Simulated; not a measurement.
# Step by step: energy of configuration A over configuration B

Consider the energy of configuration A over configuration B. The value is E(A) − E(B).

A: a supercell of 216 sites of Si (diamond, Fd-3m) with two neighbouring empty Si sites (each amid 4 Si in the perfect crystal); O off the lattice sites (2 Si at 1.66–1.68 Å); the closest two of these centres are 2.2 Å apart, the farthest 3.3 Å; spin state with PBE: run without spin.

B: a supercell of 216 sites of Si (diamond, Fd-3m) with one empty Si site (amid 4 Si in the perfect crystal); O on a Si site (2 Si at 1.70 Å); the closest two of these centres are 2.9 Å apart; spin state with PBE: run without spin.

The program with PAW potentials; structures come from PBE relaxations, nuclei static, no net charge. The program runs with its PAW set soft_1. Other levels take these structures. The lattices are those relaxed with PBE, so at other levels the solids can be strained, which adds to the spread. Larger cells are relaxed from a start prepared with the learned potential CHGNet till forces fall under 0.03 eV/Å, which some starts already meet. The r2SCAN runs carried a D4 dispersion term, which is taken off here; the PBEsol runs had none. Space groups of crystals are read within 0.01 Å. Cell B has symmetry Cm within 0.02 Å and got no random move, so less symmetric positions, which may lie lower, weren't tried.

Total energies of the cells in eV, at zero smearing width. Both cells were run with a single k-point (a 1×1×1 mesh), so the differences aren't converged with the mesh or the cell size. They compare only within one column; the weights balance every element.

```csv
cell,atoms,weight,r2SCAN,PBEsol
A: Si:O_i + 2 V_Si,215,+1,-137321.15134,-133552.81703
B: Si:O_Si + V_Si,215,−1,-137321.61540,-133553.16988
```

r2SCAN: (-137321.15134) − (-137321.61540) = 0.464 eV.

PBEsol: (-133552.81703) − (-133553.16988) = 0.353 eV.
